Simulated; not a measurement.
Base system: Au in the fcc (Cu type) structure (space group Fm-3m, No. 225; relaxed with 0.1 eV smearing).

```
Au
1.0
    0.00000     2.07894     2.07894
    2.07894     0.00000     2.07894
    2.07894     2.07894     0.00000
Au
1
Direct
  0.00000   0.00000   0.00000
```

Cartesian axes are those of the cell as printed.

All numbers come from an electronic-structure code, PBE, PAW, cutoff 420 eV, spin-orbit coupling left out.

The change: uniaxial strain ε_zz = −0.50 %, all other strain components held at zero; the atoms relax in the strained cell.

What happens to the stress?

The stress (xx, yy, zz, yz, xz, xy; compression positive) is (0.7, 0.7, 0.8, 0.0, 0.0, 0.0) GPa.

No phonon test of stability was made.
